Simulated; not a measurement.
The parent structure is TiB$_{2}$ (space group P6/mmm, No. 191; a = 3.032 Å, c = 3.224 Å).

The other end (x = 1) is HfB2 (space group P6/mmm, No. 191): 9.96 Å³/atom, gap zero.

All numbers come from PBE, no SOC.

Hf replaces a fraction x of Ti; each row is one arrangement (x, atoms in the cell, starting space group or random), fully relaxed.

One change was made to it. Results:

```json
[
 {"quantity": "mixing energy (to 0.01 eV only: unlike meshes or grids)", "base": "–", "after": "+0.02 eV/atom"},
 {"quantity": "shortest interatomic distance", "base": "1.751 Å", "after": "1.751 Å"}
]
```

### Question
Name the change that was made.
(A) x(Hf) = 0.75, 12 atoms, Pmmm
(B) x(Hf) = 0.5, 12 atoms, C2/m
(C) x(Hf) = 0.25, 12 atoms, Immm
(D) x(Hf) = 0.333, 9 atoms, P6/mmm
(E) x(Hf) = 0.5, 12 atoms, Cmcm

### Answer
B, x(Hf) = 0.5, 12 atoms, C2/m. For comparison, the shortest interatomic distance in the other runs: x(Hf) = 0.75, 12 atoms, Pmmm gives 1.775 Å; x(Hf) = 0.25, 12 atoms, Immm gives 1.743 Å; x(Hf) = 0.333, 9 atoms, P6/mmm gives 1.733 Å; x(Hf) = 0.5, 12 atoms, Cmcm gives 1.785 Å.

Each cell is one ordered arrangement of few atoms, which overstates ordering effects compared with a random alloy. Whether these cells are dynamically stable was not tested. The final runs are not spin-polarised.
